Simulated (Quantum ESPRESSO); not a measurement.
A self-consistent single point of zinc-blende InN with displaced atoms (P1, 2 atoms in the cell) with Quantum ESPRESSO.

Level of theory: PBE, GBRV 1.5 ultrasoft (PBE) pseudopotentials (plane waves; Quantum ESPRESSO).

The change in words: atoms moved at random, by a few hundredths of an Å along each axis. The new input also describes the crystal in a mirrored, equivalent setting, so most of the change in N's x coordinate is no real displacement. Reference geometry:
```xyz
2
Lattice="-2.4441 0.0000 2.4441 0.0000 2.4441 2.4441 -2.4441 2.4441 0.0000" Properties=species:S:1:pos:R:3 pbc="T T T"
In     0.0000     0.0000     0.0000
N     -1.2221     1.2221     1.2221
```

Reference input (self-consistent single point, DFT, PBE, plane waves, GBRV 1.5 ultrasoft (PBE) pseudopotentials): ecutwfc = 40 Ry; ecutrho = 200 Ry; occupations = smearing; smearing = fermi-dirac; degauss = 0.0073499 Ry; potentials = {In: in_pbe_v1.4.uspp.F.UPF, N: n_pbe_v1.2.uspp.F.UPF}; K_POINTS = automatic 15 15 15 0 0 0; conv_thr = 1e-11 Ry; mixing_beta = 0.3. This run's input differs from it in these lines:

```diff
@@ -8,4 +8,3 @@
 &SYSTEM
-    ibrav = 2
-    A = 4.8882640000
+    ibrav = 0
     nat = 2
@@ -26,6 +25,10 @@
 ATOMIC_POSITIONS {angstrom}
-In    0.0000000000    0.0000000000    0.0000000000
-N    -1.2220660000    1.2220660000    1.2220660000
+In    0.0216110151    0.0120080205    0.0437475187
+N     1.2004549849    1.2100579795    1.1783184813
 K_POINTS {automatic}
 15 15 15  0 0 0
+CELL_PARAMETERS {angstrom}
+   0.0000000000     2.4441320000     2.4441320000
+   2.4441320000     0.0000000000     2.4441320000
+   2.4441320000     2.4441320000     0.0000000000
```

Log, with long lists cut:

```
     Self-consistent Calculation

     iteration #  1     ecut=    40.00 Ry     beta= 0.30

     total energy              =    -153.30758055 Ry
     estimated scf accuracy    <       2.26472247 Ry

     iteration #  2     ecut=    40.00 Ry     beta= 0.30

     total energy              =    -153.57995912 Ry
     estimated scf accuracy    <       0.15415011 Ry

     iteration #  3     ecut=    40.00 Ry     beta= 0.30

     total energy              =    -153.58783139 Ry
     estimated scf accuracy    <       0.02185480 Ry

   [... 8 blocks of this kind left out ...]

     iteration # 12     ecut=    40.00 Ry     beta= 0.30

     total energy              =    -153.58901154 Ry
     estimated scf accuracy    <          1.1E-11 Ry

     iteration # 13     ecut=    40.00 Ry     beta= 0.30
     End of self-consistent calculation

     Number of k-points >= 100: set verbosity='high' to print the bands.

     the Fermi energy is    10.8321 ev

!    total energy              =    -153.58901155 Ry
     estimated scf accuracy    <          1.6E-12 Ry
     smearing contrib. (-TS)   =      -0.00005019 Ry
     internal energy E=F+TS    =    -153.58896136 Ry

     convergence has been achieved in  13 iterations

     Forces acting on atoms (cartesian axes, Ry/au):

     atom    1 type  1   force =    -0.02397830   -0.01848303   -0.04092297
     atom    2 type  2   force =     0.02397830    0.01848303    0.04092297

     Total force =     0.071990     Total SCF correction =     0.000000

          total   stress  (Ry/bohr**3)                   (kbar)     P=      138.53
   0.00095569   0.00044454   0.00017345          140.59       65.39       25.51
   0.00044454   0.00096827   0.00024487           65.39      142.44       36.02
   0.00017345   0.00024487   0.00090125           25.51       36.02      132.58

   JOB DONE.
```

The run converged in 13 iterations. Against the reference run the free energy goes up by 31.2 meV/atom, the pressure goes from 13.04 to 13.85 GPa and the largest force goes from 0.000 to 1.309 eV/Å.

The starting cell comes from a database of computed structures (which also holds hypothetical and non-ambient phases and stackings), without a prior relaxation at this level. Its lattice was rescaled by a random factor within 2.5 % of one. For this run, on top of that: atoms moved at random. With a pressure of about 14 GPa the cell is away from its equilibrium volume at this level. Forces in this geometry exceed 1 eV/Å. The run gives no clean gap (levels at the Fermi energy touch, overlap or are partly filled at this smearing), which alone does not show that the compound is a metal.

Cost on one core of a shared machine: roughly 10 min.
